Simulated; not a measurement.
Worked example: self-consistent single point of ZnCu2SnS4 (I-4, 8 atoms in the cell) in the unnamed code.

Level of theory: PBE with spin-orbit coupling, PAW files (plane waves; the unnamed code).

```yaml
crystal:
  lattice:
    - [-2.63860, 2.63860, 5.27809]
    - [2.63860, -2.63860, 5.27809]
    - [2.63860, 2.63860, -5.27809]
  atoms:
    - { symbol: Zn, position: [0.75000, 0.25000, 0.50000] }
    - { symbol: Cu, position: [0.00000, 0.00000, 0.00000] }
    - { symbol: Cu, position: [0.25000, 0.75000, 0.50000] }
    - { symbol: Sn, position: [0.50000, 0.50000, 0.00000] }
    - { symbol: S, position: [0.36432, 0.37124, 0.47758] }
    - { symbol: S, position: [0.62876, 0.10634, 0.99308] }
    - { symbol: S, position: [0.89366, 0.88674, 0.52242] }
    - { symbol: S, position: [0.11326, 0.63568, 0.00692] }
```

Reference input (self-consistent single point, DFT, PBE, plane waves, PAW files): kpoints.mp_grid.grid = 5 5 5; hamiltonian.xc = pbe; hamiltonian.pseudopotentials = {kind: paw} (the program's default PAW files); scf.occupations.method = fermi_dirac; scf.occupations.width = 0.05 eV. This run's input differs from it in these lines:

Unnamed-code input:
```diff
@@ -19,3 +19,6 @@
   xc: pbe
-  pseudopotentials: { paw: { folder: ./paw }, kind: paw }
+  pseudopotentials: { paw: { folder: ./paw }, kind: paw_fr }
+magnetization:
+  noncollinear: true
+  spin_orbit: true
 scf:
```

Log, with long lists cut:

```
SCF iter   1: F=—  HF=-26208.638963 eV  |F-HF|=—  |Δ(HF+E_count)|=         —  Δρ=4.77e-2  dr2=2.50e0  dr2_m=0.00e0 (ungated)  ethr=3.10e-3  |M|=0.00e0 ∫|m|=0.00e0 μB  |m|>n=0.0e0 m-floor=0.0e0 τ_xc=0.0e0  β_m=0.30  ⟨swp⟩=8.3  Hψ=11924  notcnv=0  defer=58
all-band conjugate gradients solve this SCF's bands
preconditioner: auto → Resta (q_TF=auto, 2.505 Å⁻¹)
   [... lines left out ...]
SCF iter  11: F=—  HF=-26208.151835 eV  |F-HF|=—  |Δ(HF+E_count)|=   5.72e-7  Δρ=1.34e-5  dr2=1.64e-7  dr2_m=0.00e0 (ungated)  ethr=1.14e-10  |M|=0.00e0 ∫|m|=0.00e0 μB  |m|>n=0.0e0 m-floor=0.0e0 τ_xc=0.0e0  β_m=0.91  ⟨swp⟩=13.4  Hψ=12251  notcnv=0
SCF iter  12: F=-26208.151835 eV  HF=-26208.151835 eV  |F-HF|=2.80e-8  |Δ(HF+E_count)|=   5.41e-8  Δρ=6.56e-6  dr2=3.95e-8  dr2_m=0.00e0 (ungated)  ethr=1.14e-10  |M|=0.00e0 ∫|m|=0.00e0 μB  |m|>n=0.0e0 m-floor=0.0e0 τ_xc=0.0e0  ⟨swp⟩=4.0  Hψ=7170  notcnv=0
SCF 1 converged in 12 iterations: F = -26208.151835 eV  dr2 = 3.95e-8
Magnetization: |M| = 0.0000 μB,  M = (+0.0000, +0.0000, +0.0000) μB
Absolute magnetization: 0.0000 μB (∫|m|)
  site 0: m = (+0.0000, +0.0000, +0.0000) μB, |m| = 0.0000 μB  (R = 0.94 Å)
  site 1: m = (+0.0000, +0.0000, +0.0000) μB, |m| = 0.0000 μB  (R = 0.93 Å)
  site 2: m = (+0.0000, +0.0000, +0.0000) μB, |m| = 0.0000 μB  (R = 0.92 Å)
  site 3: m = (+0.0000, +0.0000, +0.0000) μB, |m| = 0.0000 μB  (R = 0.98 Å)
  site 4: m = (+0.0000, +0.0000, +0.0000) μB, |m| = 0.0000 μB  (R = 0.92 Å)
  site 5: m = (+0.0000, +0.0000, +0.0000) μB, |m| = 0.0000 μB  (R = 0.92 Å)
  site 6: m = (+0.0000, +0.0000, +0.0000) μB, |m| = 0.0000 μB  (R = 0.92 Å)
  site 7: m = (+0.0000, +0.0000, +0.0000) μB, |m| = 0.0000 μB  (R = 0.92 Å)
Free energy (F): -26208.151835 eV
   [... lines left out ...]
Fermi energy:    9.552249 eV
   [... lines left out ...]
  atom   8  S      0.27269815    -0.19793729    -0.20659530
--- Stress (GPa, compression-positive) ---
        9.682125       0.000000      -0.000000
       -0.000000       9.682125      -0.000000
       -0.000000      -0.000000       9.657708
  P = ⅓ Tr σ = 9.6740 GPa (96.740 kbar)
  The stress holds the Pulay correction. Without it, at fixed plane waves, as pw.x and ABINIT print it: P = 9.6001 GPa
```

The run converged in 12 iterations. Against the reference run the pressure moves little (9.71 to 9.67 GPa) and the largest force hardly changes (0.399 to 0.395 eV/Å).

The starting cell comes from a database of computed structures (which also holds hypothetical and non-ambient phases and stackings), without a prior relaxation at this level. Its lattice was rescaled by a random factor within 2.5 % of one. With a pressure of about 10 GPa the cell is away from its equilibrium volume at this level. The unnamed code's pressure includes its estimate of the finite-basis (Pulay) stress.

Cost on one core of a shared machine: roughly 2 min.
